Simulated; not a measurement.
Consider a (10-10) superlattice of 3 layers of InP and 1 of ZnSe (both in the wurtzite type), in-plane lattice that of InP; the cell holds In6P6Zn2Se2 (InP and ZnSe held in this type, which need not be the stable form).

All values below come from PBE (plane waves to 420 eV, PAW). Spin–orbit coupling is left out; PBE gaps are too small against experiment. Its k-point mesh 6×4×2, Fermi–Dirac width 0.01 eV.

Question: Predict its period and gap.

Answer: 
| Property | Value |
|---|---|
| period | 14.35 Å |
| in-plane lattice vector | 4.208 Å |
| strain of bulk ZnSe held on this lattice, in plane and along the normal | +3.95 and +3.84 %, then -2.76 % |
| PBE gap of the superlattice over the mesh and listed points off it | 0.56 eV |
